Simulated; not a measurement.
**The (100) surface of rutile TiO2 in its 1x1 cell (cut with top plane O, bottom plane O), relaxed from an ideal cut (the real face may reconstruct), outermost plane spacing 0.51 Å in the ideal cut (one of several cuts of this face), with 2 O a cell over the bulk's ratio, from a spin-polarised start**

Level of theory: PBE (plane waves to 420 eV, PAW).

Model: 17-atom slab, O12Ti5, 12.1 Å thick at the start, 9x6x1 mesh, Fermi-Dirac 0.025 eV, dipole correction, all atoms relaxed; symmetry of the start imposed; spin-polarised from one start with parallel moments (other orders not tried), ending with about 4.0 μB a cell; orders that need a larger cell were not tried, no spin-orbit, no U.

```
Item                                                                                        Value
-------------------------------------------------------------------  ----------------------------
ionisation potential (bulk valence edge below the top vacuum level)                       8.37 eV
electron affinity (the ionisation potential less the bulk band gap)                       6.51 eV
energy released by relaxation                                                             0.49 eV
magnetic moment of the cell                                                               4.00 μB
cost                                                                 very roughly 12 core-minutes
```
